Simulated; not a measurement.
Antifluorite Rb₂S, treated with HSE06 (PAW).

Numerical settings: plane-wave cutoff 500 eV, 6×6×6 k mesh, gaussian smearing 0.02 eV, scalar-relativistic PAW data made under PBE.

Cell (relaxed at this level):

```
CELL_PARAMETERS angstrom
      0.00000     3.88903     3.88903
      3.88903     0.00000     3.88903
      3.88903     3.88903     0.00000
ATOMIC_POSITIONS crystal
  Rb 0.75000 0.75000 0.75000
  Rb 0.25000 0.25000 0.25000
  S  0.00000 0.00000 0.00000
```

Problem. Predict the band gap.

Solution. 
* **band gap**: 2.91 eV (on the SCF k mesh)

Note: the volume lies 5 % above that of the published cell.

Spin–orbit coupling is not included.

Computed values are for the static lattice.

Cost on a shared machine: very roughly 10 core-minutes.

The program is a first-principles code.
